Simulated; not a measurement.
**A computed series for Cd: response to strain**

The parent structure is Cd in the hcp (Mg type) structure (space group P6_3/mmc, No. 194; relaxed with 0.1 eV smearing).

```xyz
2
Lattice="3.0294 0.0000 0.0000 -1.5147 2.6236 0.0000 0.0000 0.0000 5.7589" Properties=species:S:1:pos:R:3 pbc="T T T"
Cd     1.5147     0.8745     4.3192
Cd     0.0000     1.7490     1.4397
```

Cartesian axes are those of the cell as printed.

Strains are applied to the cell and any free atomic positions relax.

Method: PBE (plane waves to 420 eV, PAW, spin-orbit coupling left out).

Notes on the quantities. energy relative to the base: free energy F; pressure: mean of the normal stresses, compression positive.

| variant | volume per atom | energy relative to the base | pressure |
|---|---|---|---|
| base | 22.89 Å³ | 0 meV/atom | 0.0 GPa |
| uniaxial strain ε_xx = −3.00 % | 22.20 Å³ | +5.9 meV/atom | 1.8 GPa |
| uniaxial strain ε_xx = −2.50 % | 22.31 Å³ | +4.0 meV/atom | 1.5 GPa |
| uniaxial strain ε_xx = −2.00 % | 22.43 Å³ | +2.5 meV/atom | 1.1 GPa |
| uniaxial strain ε_xx = −1.50 % | 22.54 Å³ | +1.4 meV/atom | 0.8 GPa |
| uniaxial strain ε_xx = −1.00 % | 22.66 Å³ | +0.6 meV/atom | 0.5 GPa |
| uniaxial strain ε_xx = −0.50 % | 22.77 Å³ | +0.2 meV/atom | 0.3 GPa |
| uniaxial strain ε_xx = +0.50 % | 23.00 Å³ | +0.1 meV/atom | -0.2 GPa |
| uniaxial strain ε_xx = +1.00 % | 23.11 Å³ | +0.5 meV/atom | -0.5 GPa |
| uniaxial strain ε_xx = +3.00 % | 23.57 Å³ | +4.1 meV/atom | -1.2 GPa |

No phonon test of stability was made.

The program is a first-principles code.
